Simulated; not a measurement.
Take RbMnF3 in the cubic perovskite structure (space group Pm-3m, No. 221; a = 4.223 Å; ferromagnetic) as the base.

The values are results of plane-wave PAW DFT at the PBEsol level (unnamed code 420 eV), scalar-relativistic without spin-orbit coupling, not measurements.

Each order is relaxed in cell and atoms; arrows give the starting signs on the magnetic atoms.

One change was made to it. Results:

```tsv
quantity	base	after
band gap	1.37 eV	zero
energy relative to the base (σ→0) (to 0.01 eV only: unlike meshes or grids)	0.00 eV/atom	+0.52 eV/atom
```

**Question.** Which change produced these results?
A) non-magnetic
B) ↑↓ start, q = (0, 0, 1/2), 10 atoms
C) ↑↓ start, q = (0, 1/2, 1/2), 10 atoms

**Answer.** A, non-magnetic. For comparison, the band gap in the other runs: ↑↓ start, q = (0, 1/2, 1/2), 10 atoms gives 2.07 eV; ↑↓ start, q = (0, 0, 1/2), 10 atoms gives 1.54 eV.

The magnetic state is the one reached from the starting moments; the real material's order can differ, and small cells can't hold many antiferromagnetic ones. Whether these cells are dynamically stable was not tested. No Hubbard U is applied, and correlation can decide whether such a compound is a metal. Spin-polarised in the final run: base, ↑↓ start, q = (0, 1/2, 1/2), 10 atoms and ↑↓ start, q = (0, 0, 1/2), 10 atoms; the other runs are not. Many cubic perovskites are stable only at high temperature; tilts and polar distortions were not tested.
